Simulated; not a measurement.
# PbI2 (R-3m, No. 166, 6 atoms in the cell; start COD 9009143): smallest direct gap on the k points sampled by level of theory

No measured value is used here.

```csv
level (code),value (eV),cell (Å³/atom)
LDA,1.93,39.27
PBEsol,?,42.25
r²SCAN,2.78,45.26
r²SCAN+rVV10,2.60,42.42
```

Problem. Fill in the missing entries.

Solution. 
- PBEsol, value (eV): 2.17

Computed values are for a static lattice. Spin–orbit coupling is included only where a level's name says +SOC; with heavier elements it mostly lowers gaps and can invert bands.  Each level is taken at its own relaxed cell. Cutoffs differ between the levels. The program's density-functional and Hartree–Fock values are scalar-relativistic unless marked +SOC, with PAW data made under PBE.
